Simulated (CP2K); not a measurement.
A user runs CP2K on the (100) slab of ScAl3 (cut from a parent of space group no. 221; 8 atoms in the cell) and asks whether the run is sound. The aim is a self-consistent single point with DFT revPBE, GPW, DZVP-MOLOPT-SR-GTH basis, GTH-PBE potentials (GTH_POTENTIALS).

Cell that was meant: a = 4.0878 Å, b = 4.0878 Å, c = 20.1317 Å, α = 90.00°, β = 90.00°, γ = 90.00°.

Part of the input:

```
    &END MGRID
    &SCF
      SCF_GUESS ATOMIC
      EPS_SCF 0.01
      MAX_SCF 100
      ADDED_MOS 8
      &DIAGONALIZATION
```

Output (repeated stretches shortened):

```
 GLOBAL| Method name                                                        CP2K
   [... lines left out ...]
                        No outer SCF

 Extrapolation method: initial_guess

 Number of electrons:                                                         40
 Number of occupied orbitals:                                                 20
 Number of molecular orbitals:                                                28

 Number of orbital functions:                                                130
 Number of independent orbital functions:                                    130
 SCF WAVEFUNCTION OPTIMIZATION

  Step     Update method      Time    Convergence         Total energy    Change
     1 NoMix/Diag. 0.30E+00      -     1.69633797      -106.9721203707 -1.07E+02
     2 Broy./Diag. 0.30E+00      -     0.15587045      -105.2961301053  1.68E+00
     3 Broy./Diag. 0.30E+00      -     0.09146209      -105.8882756868 -5.92E-01
     4 Broy./Diag. 0.30E+00      -     0.07568201      -105.9999081113 -1.12E-01
     5 Broy./Diag. 0.30E+00      -     0.03479518      -105.8633162245  1.37E-01
     6 Broy./Diag. 0.30E+00      -     0.01028574      -105.7592895382  1.04E-01
     7 Broy./Diag. 0.30E+00      -     0.01105901      -105.7791401527 -1.99E-02
     8 Broy./Diag. 0.30E+00      -     0.01497993      -105.8085008303 -2.94E-02
     9 Broy./Diag. 0.30E+00      -     0.01020896      -105.8246708767 -1.62E-02
    10 Broy./Diag. 0.30E+00      -     0.00479600      -105.8216587681  3.01E-03
  *** SCF run converged in    10 steps ***

  Overlap energy of the core charge distribution:               0.00000000000000
  Self energy of the core charge distribution:               -211.16810127073165
  Core Hamiltonian energy:                                     50.55163078863654
  Hartree energy:                                              71.92338612385916
  Exchange-correlation energy:                                -17.12814537463619
  Smearing free energy correction:                             -0.00042605107666
  Fermi energy:                                                 0.03131571971755

  Total energy:                                              -105.82165876810271

 ENERGY| Total FORCE_EVAL ( QS ) energy [hartree]           -105.843012052785582

   [... lines left out ...]
 STRESS|                        x                   y                   z
 STRESS|      x       -7.50595484190E+03   1.74723492702E+02   7.57004523392E+02
 STRESS|      y        1.74723492702E+02  -8.29596226437E+03   5.57067974382E+02
 STRESS|      z        7.57004523392E+02   5.57067974382E+02   1.06126526212E+04
 STRESS| 1/3 Trace                                            -1.72975482837E+03
```

### Question
Can these results be used? Check the input.

### Answer
The run is not sound. The fault is a convergence threshold that is too loose. A loop that stops early leaves an energy error of second order in the density error, but errors of first order in forces and stress. To fix it, tighten the threshold. The run converged in 10 iterations, and against the sound input the free energy hardly moves (within 1 meV/atom) and the largest force moves little (0.768 to 0.767 eV/Å).

The sound input it was made from differs as follows (other fixes are possible):
```diff
-      EPS_SCF 0.01
+      EPS_SCF 1E-7
```

With that input, the run converged in 37 iterations: free energy E − TS -2880.1356 eV; Fermi level (on the code's own zero) 0.90 eV; pressure averaged over the cell with its vacuum -0.24 GPa; largest force (vector length) 0.768 eV/Å (DFT revPBE, GPW, DZVP-MOLOPT-SR-GTH basis, GTH-PBE potentials (GTH_POTENTIALS)).

On the sound input: the starting cell comes from a database of computed structures (which also holds hypothetical and non-ambient phases and stackings), without a prior relaxation at this level. The slab is cut from that crystal, and its faces are unrelaxed. Its atoms were displaced at random. The two faces of this cut differ, and no dipole correction was used. Values carry the incompleteness of an atom-centred basis. The potentials were made for another functional than the one used.
